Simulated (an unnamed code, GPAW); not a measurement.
An unnamed-code input for a self-consistent single point of BiPt (P1, 4 atoms in the cell) (DFT, LDA (PW92), plane waves, PAW files made with PBE):

Unnamed-code input:
```yaml
crystal:
  lattice:
    - [4.396762, 0.000000, 0.000000]
    - [-2.198381, 3.807707, 0.000000]
    - [0.000000, 0.000000, 5.552473]
  atoms:
    - { symbol: Bi, position: [0.353248, 0.671925, 0.254477] }
    - { symbol: Bi, position: [0.676081, 0.335045, 0.756445] }
    - { symbol: Pt, position: [-0.024667, -0.000392, 0.497561] }
    - { symbol: Pt, position: [-0.004662, -0.006578, -0.008483] }
basis:
  ecutwfc: 420.0
kpoints:
  mp_grid:
    grid: [7, 7, 5]
hamiltonian:
  xc: lda
  pseudopotentials:
    paw: { folder: ./paw }
    kind: paw
scf:
  occupations:
    method: fermi_dirac
    width: 0.1
output:
  forces: true
  eigenvalues: true
  stress: true
```

Write the same calculation as an input for GPAW.

One input that does it (others would too):

```python
from ase import Atoms
from ase.units import GPa
from gpaw import GPAW, PW, FermiDirac

atoms = Atoms(['Bi', 'Bi', 'Pt', 'Pt'],
              cell=[[4.396762, 0.000000, 0.000000],
                    [-2.198381, 3.807707, 0.000000],
                    [0.000000, 0.000000, 5.552473]],
              scaled_positions=[[0.353248, 0.671925, 0.254477],
                                [0.676081, 0.335045, 0.756445],
                                [-0.024667, -0.000392, 0.497561],
                                [-0.004662, -0.006578, -0.008483]],
              pbc=True)

calc = GPAW(mode=PW(550),
            xc='LDA',
            kpts=(7, 7, 5),
            occupations=FermiDirac(0.1),
            nbands=-10,
            symmetry={'symmorphic': False, 'tolerance': 0.0005},
            maxiter=100)

atoms.calc = calc

energy = atoms.get_potential_energy()
print('Energy (eV):', round(energy, 6))
forces = atoms.get_forces()
print('Forces (eV/Ang):')
print(forces.round(5))
stress = atoms.get_stress()
print('Stress (GPa, Voigt):', (stress / GPa).round(4))
```

Basis, cutoffs, solver keys and any potentials are the target program's own. This input uses DFT LDA (Perdew-Wang 92), plane waves, GPAW PAW datasets LDA (gpaw-data 1.0.1). LDA parametrisations can differ slightly between programs.

The starting cell comes from a database of computed structures (which also holds hypothetical and non-ambient phases and stackings), without a prior relaxation at this level. Its lattice was rescaled by a random factor within 2.5 % of one. For this run, on top of that: atoms moved at random.
